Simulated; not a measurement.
## A computed series for Hf: element substitutions

Base system: Hf in the hcp (Mg type) structure (space group P6_3/mmc, No. 194; a = 3.159 Å, c = 5.000 Å).

Each row replaces one element on all its sites; cell and atoms are relaxed.

Computed with Kohn–Sham DFT with the PBEsol functional, run with PAW and 420 eV plane waves, scalar-relativistic without spin-orbit coupling.

Before the change:

The volume per atom comes out as 21.61 Å³.

The aim is a volume per atom between 15.32 Å³ and 16.57 Å³. Which of these changes reaches it?
A) Hf → W
B) Hf → Ce
C) Hf → Nb

A, Hf → W. It gives 16.05 Å³; Hf → Nb gives 18.03 Å³; Hf → Ce gives 23.76 Å³. Changes not listed may reach it too

The 4f electrons of Ce are in the valence with no U and their state was not checked, so its volume and moments can be far off. No phonon test of stability was made. For Nb and W in this form, whether it has been made was not checked. Starting moments died away, wholly or in part, for Hf → Ce; another magnetic solution may exist. All final runs are without spin polarisation. This is not the structure that Nb has at room temperature and ambient pressure. This is not the structure that W has at room temperature and ambient pressure. Nor is it that of Ce, which is fcc under these conditions.
